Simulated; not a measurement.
# Short convergence ladders for GeRh (Pm, 8 atoms in the cell)

```
GeRh
1.0
    5.64434     0.00000     0.00000
    0.00000     3.27744     0.00000
    0.00000     0.00000     6.42521
Ge Rh
4 4
Direct
  0.80826   0.75000   0.44421
  0.19174   0.25000   0.56357
  0.69174   0.25000   0.93643
  0.30826   0.75000   0.06357
  0.99544   0.75000   0.79662
  0.00456   0.25000   0.20338
  0.50456   0.25000   0.29662
  0.49544   0.75000   0.70338
```

Base method: LDA (PW92), default PAW files made with PBE (plane waves).

Base settings: basis.ecutwfc = 420 eV; kpoints.mp_grid.grid = 4 7 3; hamiltonian.xc = lda; hamiltonian.pseudopotentials = {kind: paw} (the program's default PAW files); scf.occupations.method = gaussian; scf.occupations.width = 0.1 eV.

The count of work is k-points × plane waves × bands × iterations; it is no time. Core times come from one kind of shared machine, to one figure; runs under 30 s give none.

**Shifted k-point meshes**

In this ladder: kpoints.mp_grid.shift = 0.5 0.5 0.5.

Only quantities that move along the ladder and can be compared are tabulated.

```tsv
kpoints.mp_grid.grid	free energy less the last step's (meV/atom)	pressure (GPa)	largest difference of a force vector from the last step's (eV/Å)	count of work / last
1 2 1	85.41	-6.17	1.467	0.0035
2 3 2	61.25	-3.76	0.121	0.016
3 4 2	-13.08	-4.82	0.152	0.018
3 5 3	3.77	-4.41	0.064	0.052
4 6 4	0.08	-4.32	0.055	0.083
9 16 8	0.00	-4.38	0.000	1.0
```

Coarsest kpoints.mp_grid.grid that holds the forces within 0.02 eV/Å: not settled: the last two steps still differ by 0.055 eV/Å, over half the tolerance, so the ladder does not show it.

Coarsest kpoints.mp_grid.grid that holds the free energy within 0.5 meV/atom of the last step, with all finer ones: 4 6 4, at 0.083 of the last step's count of work; the step before is off by 3.8 meV/atom.

Coarsest kpoints.mp_grid.grid that holds the pressure within 0.2 GPa of the last step, with all finer ones: 3 5 3, at 0.052 of the last step's count of work; the step before is off by 0.44 GPa.

**The k-point mesh at a smearing width of 0.05 eV**

In this ladder: scf.occupations.width = 0.05 eV.

The second cell is the first with its lattice scaled by 0.98.

Only quantities that move along the ladder and can be compared are tabulated.

| kpoints.mp_grid.grid | free energy less the last step's (meV/atom) | energy of the compressed cell less the first (meV/atom) | pressure (GPa) | largest difference of a force vector from the last step's (eV/Å) | count of work / last | core time / last (rough) |
|---|---|---|---|---|---|---|
| 2 4 2 | 10.80 | 13.01 | -3.93 | 0.203 | 0.052 | – |
| 3 5 3 | -2.52 | 10.13 | -4.42 | 0.098 | 0.065 | – |
| 5 8 4 | -0.15 | 10.21 | -4.39 | 0.051 | 0.27 | 0.3 |
| 7 11 6 | 0.00 | 10.16 | -4.41 | 0.022 | 0.65 | 0.7 |
| 8 13 7 | 0.00 | 10.39 | -4.37 | 0.000 | 1.0 | 1 |

Coarsest kpoints.mp_grid.grid that holds the free energy within 2 meV/atom of the last step, with all finer ones: 5 8 4, at 0.27 of the last step's count of work and about 0.3 of the last step's time; the step before is off by 2.5 meV/atom.

Coarsest kpoints.mp_grid.grid that holds the pressure within 0.2 GPa of the last step, with all finer ones: 3 5 3, at 0.065 of the last step's count of work; the step before is off by 0.44 GPa.

Coarsest kpoints.mp_grid.grid that holds the forces within 0.02 eV/Å: not settled: the last two steps still differ by 0.022 eV/Å, over half the tolerance, so the ladder does not show it.

The energy difference between the two cells stays within 1 meV/atom of the last step's from 3 5 3 on, the total only from 5 8 4 on: much of the error is common to both cells and cancels.

**The mesh under tetrahedron occupations**

In this ladder: scf.occupations.method = tetrahedron; scf.occupations.width = default.

Only quantities that move along the ladder and can be compared are tabulated.

```tsv
kpoints.mp_grid.grid	free energy less the last step's (meV/atom)	pressure (GPa)	largest difference of a force vector from the last step's (eV/Å)	count of work / last	core time / last (rough)
3 4 2	9.91	-4.02	0.075	0.022	–
4 6 4	-1.75	-4.43	0.104	0.072	0.07
6 10 5	-0.63	-4.37	0.046	0.17	0.2
9 15 8	-0.08	-4.39	0.016	0.53	0.6
11 19 10	0.00	-4.39	0.000	1.0	1
```

Coarsest kpoints.mp_grid.grid that holds the forces within 0.02 eV/Å: not settled: the last two steps still differ by 0.016 eV/Å, over half the tolerance, so the ladder does not show it.

Coarsest kpoints.mp_grid.grid that holds the pressure within 0.2 GPa of the last step, with all finer ones: 4 6 4, at 0.072 of the last step's count of work and about 0.07 of the last step's time; the step before is off by 0.37 GPa.

Coarsest kpoints.mp_grid.grid that holds the free energy within 2 meV/atom of the last step, with all finer ones: 4 6 4, at 0.072 of the last step's count of work and about 0.07 of the last step's time; the step before is off by 9.9 meV/atom.

On the base run: the starting cell comes from a database of computed structures (which also holds hypothetical and non-ambient phases and stackings), without a prior relaxation at this level. Its lattice was rescaled by up to half a per cent. One atom was moved a little off its site on purpose. Spin polarisation is off. In the base run, with a pressure of about -4 GPa the cell is away from its equilibrium volume at this level. The program's pressure includes its estimate of the finite-basis (Pulay) stress.

Keys are those of the program.
